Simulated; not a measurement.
We consider 1T (CdI2-type) VBr₂, described by LDA (PAW).

Settings: plane-wave cutoff 520 eV, 12×12×6 k mesh (along the axes of the cell as run), Fermi–Dirac smearing 0.01 eV, spin-polarised start, scalar-relativistic PAW data made under PBE.

The cell is scaled about its equilibrium volume:

Shape and atoms are relaxed at each volume.

| V (Å³/atom) | P (GPa) | direct gap at Γ (eV) | smallest gap on the k mesh (eV) | c (Å) |
|---|---|---|---|---|
| 22.409 | 1.18 | 1.719 | 0.458 | 5.697 |
| 22.876 | 0.53 | 1.723 | 0.515 | 5.778 |
| 23.343 | -0.01 | 1.724 | 0.567 | 5.860 |
| 23.810 | -0.40 | 1.726 | 0.610 | 5.950 |
| 24.276 | -0.68 | 1.726 | 0.646 | 6.046 |

The fundamental gap (0.56 eV at the equilibrium volume, with added k points) lies elsewhere than Γ–Γ.

Note: the magnetic order was assumed to be ferromagnetic (one V atom per cell), whereas real VBr₂ orders antiferromagnetically at low temperature; the relaxation could not lower the start's symmetry, so the cell can be a saddle point above a distorted one; the bulk modulus comes from volumes at which shape and atoms were relaxed.

Spin–orbit coupling is not included.
